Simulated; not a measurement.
## A computed series for GeO2: point defects

The reference is an 18-atom supercell of GeO₂ (space group P3_121, No. 152; a = 5.0935 Å, c = 5.7677 Å) at its relaxed geometry.

One neutral defect a cell, atoms relaxed at fixed cell. Arrangements A and B are the same substitution, started from different small random displacements of the atoms; both relax to the same energy, with the H atom well off the centre of the empty Ge site.

All numbers come from PBE, without spin-orbit coupling.

```json
[
 {"case": "perfect supercell", "gap of the supercell": "3.22 eV", "total moment of the cell": "–", "largest displacement of a host atom from its site in the perfect cell": "–"},
 {"case": "H on a Ge site (arrangement A)", "gap of the supercell": "0.46 eV", "total moment of the cell": "3.0 μB", "largest displacement of a host atom from its site in the perfect cell": "0.63 Å"},
 {"case": "H interstitial (started 2.16 Å from the nearest host atom)", "gap of the supercell": "?", "total moment of the cell": "?", "largest displacement of a host atom from its site in the perfect cell": "?"},
 {"case": "H on a Ge site (arrangement B)", "gap of the supercell": "0.46 eV", "total moment of the cell": "3.0 μB", "largest displacement of a host atom from its site in the perfect cell": "0.63 Å"}
]
```

What belongs in the blanks?


- H interstitial (started 2.16 Å from the nearest host atom), gap of the supercell: 1.03 eV
- H interstitial (started 2.16 Å from the nearest host atom), total moment of the cell: 1.0 μB
- H interstitial (started 2.16 Å from the nearest host atom), largest displacement of a host atom from its site in the perfect cell: 0.09 Å

GeO₂ itself is non-magnetic; the moments come from the defects, whose other spin states were not ruled out. In so small a cell the defect repeats every few ångströms: this is an ordered compound, not a dilute defect. The perfect cell was run without spin; among the defect cells, at least one gap joins edges of opposite spin (a spin-flip gap).
